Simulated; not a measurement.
Terminations of the (000-1) surface of wurtzite CdSe (Se plane on top), measured from the surface '2x2 with 2 H on 4 top atoms'. Atoms come from or go to: Br: ½ Br2(g), Cd: hcp Cd, H: ½ H2(g), In: tetragonal indium, Mg: hcp Mg, O: ½ O2(g), S: ⅛ S8(g), Se: trigonal Se. ΔE is the energy of forming the row's surface from that one (negative: more stable at these reservoirs); the vacuum level's shift is aligned on the shared bottom. No zero-point or thermal terms. These are constructed structures in small cells; real faces may alloy, dewet or reconstruct in larger ones, and not all known structures of the face are among them. Slabs of about 15 Å with all that they carry, Fermi-Dirac smearing of 0.025 eV. Bottom of the slabs: H caps. Relaxed from the named starts with such symmetry as they have, on meshes of like density; energies extrapolated to zero smearing; no spin-orbit coupling, no U. Spin-polarised runs, if any, are marked in brackets, and their order is one that fits the cell; the others ran without spin. Where a second, spin-polarised start was run, the lower counts. A dash marks a value that is undefined for that row (no clear gap, or no work function of a gapped slab) or was not read reliably on its mesh.

Calculation: PBE (plane waves to 420 eV, PAW).

| surface | atoms added per 1x1 | ΔE per 1x1 (eV) | slab gap (eV) | shift of the vacuum level (eV) | work function (eV) |
|---|---|---|---|---|---|
| 2x2 Se adatom at H3 | -0.5 H, +0.25 Se | 0.47 | 0.31 | 0.39 | – |
| 2x2 In adatom at T4 [spin, 1.0 μB a cell] | -0.5 H, +0.25 In | 0.10 | – | -0.16 | – |
| 2x2 with 2 H on 4 top atoms | none | 0.00 | – | 0.00 | – |
| 2x2 Se adatom at T1 [spin, 1.8 μB a cell] | -0.5 H, +0.25 Se | 0.48 | – | 0.28 | – |
| 2x2 O adatom at T4 (2 O–Se bonds formed; 1 Cd–O, 2 Cd–Se bonds broke) | -0.5 H, +0.25 O | 0.38 | 0.67 | 1.19 | – |
| Cd trimer, 2x2 | +0.75 Cd, -0.5 H | 0.41 | – | -0.75 | – |
| 2x2 Mg adatom at T4 (3 Mg–Se bonds formed) | -0.5 H, +0.25 Mg | -0.17 | 0.95 | -0.66 | – |
| 2x2 Se vacancy [spin start, no net moment] | -0.5 H, -0.25 Se | 0.31 | – | 0.73 | – |
| 2x2 In adatom at H3 [spin, 0.8 μB a cell] | -0.5 H, +0.25 In | 0.08 | – | -0.20 | 5.03 |
| SH on every top atom (like top atoms buckled by 0.7 Å) | +0.5 H, +1 S | 0.57 | – | 0.67 | – |
| Br on every top atom | +1 Br, -0.5 H | 0.32 | – | 0.91 | 5.16 |
| H on every top atom | +0.5 H | 0.80 | – | -1.53 | – |
